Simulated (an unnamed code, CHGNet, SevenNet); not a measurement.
AlB2-type AlB2: properties by level of theory

Reference values: lattice constant a 3.006 Å (measured, 300 K, not corrected to a static lattice, Al-deficient sample, Al0.89B2; as tabulated in Loa et al. (2002), arXiv:cond-mat/0206051); lattice parameter c 3.255 Å (measured, 300 K, no zero-point or thermal correction, Al-deficient sample, Al0.89B2; as tabulated in Loa et al. (2002), arXiv:cond-mat/0206051).

| level (code) | equilibrium lattice constant a (Å) | c axis length (Å) |
|---|---|---|
| CHGNet-r²SCAN (CHGNet) | 3.001 | ? |
| SevenNet-0 (SevenNet) | 3.013 | ? |
| PBE (unnamed code) | 3.007 | 3.290 |
| r²SCAN (unnamed code) | 2.993 | 3.270 |
| HSE06 (unnamed code) | 2.992 | ? |
| PBE0 (unnamed code) | 2.992 | 3.269 |

**Question.** Complete the blanks.

**Answer.** 
- CHGNet-r²SCAN (CHGNet), c axis length (Å): 3.331
- SevenNet-0 (SevenNet), c axis length (Å): 3.264
- HSE06 (unnamed code), c axis length (Å): 3.274

Differences from the reference values (errors of the level alone only where the reference is corrected to a static lattice):

| level | lattice constant a (%) | lattice parameter c (%) |
|---|---|---|
| CHGNet-r²SCAN | -0.17 | +2.33 |
| SevenNet-0 | +0.23 | +0.28 |
| PBE | +0.03 | +1.08 |
| r²SCAN | -0.43 | +0.46 |
| HSE06 | -0.47 | +0.58 |
| PBE0 | -0.47 | +0.43 |

Nearest: lattice constant a, not ranked (reference at room or unstated temperature); lattice parameter c, not ranked (reference at room or unstated temperature).

Machine-learned potentials (CHGNet-r²SCAN, SevenNet-0) are trained on DFT data, which may include these solids.

The unnamed code's density-functional and Hartree–Fock values are scalar-relativistic unless marked +SOC, with PAW data made under PBE.

Differences are worked out from the printed values.
